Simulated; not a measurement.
## NaI, response to strain

Base system: NaI in the rock salt structure (space group Fm-3m, No. 225; a = 6.5281 Å). Axes: x, y, z lie along the cube axes.

Strains are applied to the cell and any free atomic positions relax; under biaxial strain the out-of-plane vector relaxes too.

Computed with PBE (PAW, spin-orbit coupling left out).

Candidates:
(a) biaxial strain −2.50 %, plane normal [001], relaxed out of plane
(b) biaxial strain −1.00 %, plane normal [001], relaxed out of plane
(c) biaxial strain −2.00 %, plane normal [001], relaxed out of plane

Order them by out-of-plane strain, lowest first.

(b) biaxial strain −1.00 %, plane normal [001], relaxed out of plane (+0.57 %), (c) biaxial strain −2.00 %, plane normal [001], relaxed out of plane (+1.15 %), (a) biaxial strain −2.50 %, plane normal [001], relaxed out of plane (+1.45 %)

No phonon test of stability was made.
